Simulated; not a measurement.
Starting structure for the (10-11) surface of W2C in its 1x1 cell (cut with top plane W, bottom plane W), outermost plane spacing 0.57 Å in the ideal cut.

```
CELL_PARAMETERS angstrom
      5.24244     0.00000     0.00000
     -2.62122     6.59006     0.00000
      0.00000     0.00000    29.00000
ATOMIC_POSITIONS crystal
  W  0.82008 0.97238 0.28210
  W  0.86544 0.39531 0.30170
  C  0.55224 0.10448 0.31087
  W  0.24045 0.81312 0.32018
  C  0.26269 0.52538 0.32979
  W  0.28493 0.23764 0.33939
  C  0.97314 0.94627 0.34870
  W  0.65994 0.65544 0.35788
  W  0.70529 0.07837 0.37747
  W  0.08277 0.49776 0.39558
  W  0.12813 0.92069 0.41517
  C  0.81493 0.62986 0.42435
  W  0.50314 0.33849 0.43366
  C  0.52538 0.05075 0.44326
  W  0.54762 0.76301 0.45287
  C  0.23582 0.47165 0.46217
  W  0.92262 0.18081 0.47135
  W  0.96798 0.60375 0.49095
  W  0.34546 0.02313 0.50905
  W  0.39081 0.44607 0.52865
  C  0.07762 0.15523 0.53783
  W  0.76582 0.86387 0.54713
  C  0.78806 0.57613 0.55674
  W  0.81030 0.28839 0.56634
  C  0.49851 0.99702 0.57565
  W  0.18531 0.70619 0.58483
  W  0.23067 0.12912 0.60442
  W  0.60815 0.54851 0.62253
  W  0.65350 0.97144 0.64212
  C  0.34030 0.68061 0.65130
  W  0.02851 0.38924 0.66061
  C  0.05075 0.10150 0.67021
  W  0.07299 0.81376 0.67982
  C  0.76120 0.52240 0.68913
  W  0.44800 0.23156 0.69830
  W  0.49336 0.65450 0.71790
```

These are PBE (plane waves to 420 eV, PAW) values and carry that method's errors.

Slab: 36 atoms, C12W24, 12.6 Å thick at the start; k 8x6x1, smearing 0.1 eV, dipole-corrected; all atoms relaxed; held to the start's symmetry, so lower structures may exist; no spin, no spin-orbit, no U.

Problem. Which atoms move most when this structure relaxes, how far, and what energy is gained?

Solution. the energy falls by 3.11 eV. Moves over a fifth of the largest (Å, atoms counted from 1):

```
atom     Δx     Δy     Δz
----  -----  -----  -----
C3    -0.17   0.03  -0.31
C34    0.17  -0.03   0.31
W2     0.00  -0.05   0.29
W35    0.00   0.05  -0.29
W1    -0.11   0.06   0.26
W36    0.11  -0.06  -0.26
C5     0.07   0.02  -0.22
C32   -0.07  -0.02   0.22
W4     0.08   0.03   0.15
W33   -0.08  -0.03  -0.15
```

Path of the relaxation:

```tsv
step	E − E_final (eV)	largest force component (eV/Å)
1	3.112	3.375
2	1.007	1.697
3	0.204	0.697
4	0.185	0.575
5	0.035	0.238
6	0.001	0.056
7	0.000	0.018
```
